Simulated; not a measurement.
## Short convergence ladders for the (111) slab of NiSi2 (cut from a parent of space group no. 225; 9 atoms in the cell)

```
CELL_PARAMETERS angstrom
      3.81397     0.00000     0.00000
      1.90699     3.30300     0.00000
      0.00000     0.00000    21.78519
ATOMIC_POSITIONS crystal
  Ni 0.00000 0.00000 0.35705
  Ni 0.33333 0.33333 0.50000
  Ni 0.66667 0.66667 0.64295
  Si 0.66667 0.66667 0.32132
  Si 0.33333 0.33333 0.39279
  Si 0.00000 0.00000 0.46426
  Si 0.66667 0.66667 0.53573
  Si 0.33333 0.33333 0.60721
  Si 0.00000 0.00000 0.67868
```

Base method: PBE (plane waves, PAW).

Base settings: basis.ecutwfc = 420 eV; kpoints.mp_grid.grid = 9 9 1; hamiltonian.xc = pbe; hamiltonian.pseudopotentials = {kind: paw} (the program's default PAW files); scf.occupations.method = gaussian; scf.occupations.width = 0.1 eV.

The count of work is k-points × plane waves × bands × iterations; it is no time. 

**The vacuum**

The mesh stays at the base's, so the ladder's end is converged at best in this setting alone.

Only quantities that move along the ladder and can be compared are tabulated.

| vacuum between outermost atoms (Å) | free energy less the last step's (meV/atom) | largest difference of a force vector from the last step's (eV/Å) | count of work / last |
|---|---|---|---|
| 3.0 | -15.20 | 0.479 | 0.26 |
| 4.0 | 2.84 | 0.093 | 0.31 |
| 5.0 | 2.45 | 0.014 | 0.31 |
| 6.0 | 1.10 | 0.005 | 0.36 |
| 7.0 | 0.42 | 0.002 | 0.35 |
| 8.0 | 0.15 | 0.001 | 0.38 |
| 10.0 | 0.02 | 0.000 | 0.43 |
| 12.0 | 0.00 | 0.000 | 0.48 |
| 14.0 | 0.00 | 0.000 | 0.52 |
| 17.0 | 0.00 | 0.000 | 0.59 |
| 20.0 | 0.00 | 0.000 | 0.74 |
| 25.0 | 0.00 | 0.000 | 0.87 |
| 30.0 | 0.00 | 0.000 | 1.0 |

Smallest vacuum between outermost atoms (Å) that holds the forces within 0.01 eV/Å of the last step, with all finer ones: 6.0, at 0.36 of the last step's count of work; the step before is off by 0.014 eV/Å.

Smallest vacuum between outermost atoms (Å) that holds the free energy within 0.5 meV/atom of the last step, with all finer ones: 7.0, at 0.35 of the last step's count of work; the step before is off by 1.1 meV/atom.

**The plane-wave cutoff**

The mesh stays at the base's, so the ladder's end is converged at best in this setting alone.

Only quantities that move along the ladder and can be compared are tabulated.

```tsv
basis.ecutwfc	free energy less the last step's (meV/atom)	largest difference of a force vector from the last step's (eV/Å)	count of work / last
210 eV	3645.49	0.220	0.16
250 eV	879.24	0.165	0.20
295 eV	151.76	0.034	0.24
355 eV	8.61	0.008	0.28
420 eV	0.99	0.001	0.36
505 eV	0.37	0.000	0.52
630 eV	0.16	0.000	0.66
840 eV	0.00	0.000	1.0
```

Coarsest basis.ecutwfc that holds the free energy within 5 meV/atom of the last step, with all finer ones: 420 eV, at 0.36 of the last step's count of work; the step before is off by 8.6 meV/atom.

Coarsest basis.ecutwfc that holds the forces within 0.01 eV/Å of the last step, with all finer ones: 355 eV, at 0.28 of the last step's count of work; the step before is off by 0.034 eV/Å.

On the base run: the starting cell has typed, rounded lattice constants, without a prior relaxation at this level. The slab is cut from that crystal, and its faces are unrelaxed. Its lattice was rescaled by up to half a per cent. Spin polarisation is off.

Keys are those of the program.
